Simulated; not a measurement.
Here is the system:

```xyz
1
Lattice="2.9353 0.0000 0.0000 1.4677 2.5421 0.0000 1.4677 -0.8474 2.3052" Properties=species:S:1:pos:R:3 pbc="T T T"
Au     0.0000     0.0000     0.0000
```

No spin polarisation.

Calculations: PBEsol (plane waves to 420 eV, PAW, no spin-orbit coupling). Settings: 28×28×28 k-points, 0.1 eV Fermi–Dirac smearing.

**Question.** Predict the band gap and in-plane stress.

**Answer.** The band gap comes out as zero and the mean in-plane stress (compression positive) is -2.4 GPa.

The cells carry an imposed strain or load. Whether these cells are dynamically stable was not tested. The cell was made from Au in the fcc (Cu type) structure (space group Fm-3m, No. 225) by this change: biaxial strain +1.67 %, plane normal [111], relaxed out of plane.

The program is a first-principles code.
